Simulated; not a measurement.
Band offsets of CdO less CaO at a (001) junction, both in the rock salt type on the lattice of CdO, plain interfaces, from a 6/6 superlattice relaxed at PBE. Every level ran on that geometry; hybrids on coarser meshes.

Values marked by level come from PBE (plane waves to 420 eV, PAW); HSE06 (plane waves to 420 eV, PAW); HSE06 with spin-orbit coupling (plane waves to 420 eV, PAW). Geometries and values that name no level are of the first. Values not marked SOC have no spin–orbit coupling; PBE gaps are too small against experiment. Its k-point mesh 9×9×1, Fermi–Dirac width 0.01 eV. HSE06 ran on meshes of its own (6×6×4, 5×5×1, 5×5×4); its edges and gaps are taken over the mesh and over extra points off it, mostly where PBE has its edges.

```csv
level,valence offset (eV),conduction offset (eV),alignment
HSE06,+0.34,-4.14,type I
HSE06+SOC,+0.34,-4.14,type I
```

Problem. Why is there no PBE row?

Solution. PBE makes CdO a semimetal: its conduction band minimum falls 0.49 eV below its valence band maximum, at another k-point. With no gap in CdO, a type of alignment has no meaning, so no PBE line-up is given.
